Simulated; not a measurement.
Start from Si in the diamond structure (space group Fd-3m, No. 227; a = 5.4021 Å). Axes: x, y, z lie along the cube axes.

Calculations: plane-wave PAW DFT at the LDA level (unnamed code 420 eV), no SOC.

Base values:

| Item | Value |
|---|---|
| Valence-band top at Γ | 0.00, 0.00, 0.00 eV |
| Valley order | a point along ⟨100⟩, about 1.0 Å⁻¹ from Γ 0.45 eV; L along ⟨111⟩ 1.48 eV |

Perturbation: tensor shear ε_xy = +0.29 % (engineering shear γ = 0.0058); the atoms relax in the strained cell.

### Question
How does this affect the valence-band top at Γ and valley order?

### Answer
The valence-band top at Γ (three highest levels, from the VBM) changes from 0.00, 0.00, 0.00 eV to 0.00, -0.03, -0.06 eV; the valley order (the lowest conduction-band minima on the path, energy above the VBM, named in the base's zone) changes from a point along ⟨100⟩, about 1.0 Å⁻¹ from Γ 0.45 eV; L along ⟨111⟩ 1.48 eV to a point along [001], about 0.9 Å⁻¹ from Γ 0.42 eV; a point along [100], about 0.9 Å⁻¹ from Γ 0.43 eV; L along [1-11] 1.42 eV; L along [111] 1.48 eV.

The valleys are read at the sampled k-points, which lie about twice as far apart along Γ–X in the strained cell as in the base. The apparent move of the ⟨100⟩-type valleys from 1.0 to 0.9 Å⁻¹ is therefore no effect of the strain, and the 0.01 eV between [001] and [100] is not resolved. Whether these cells are dynamically stable was not tested.
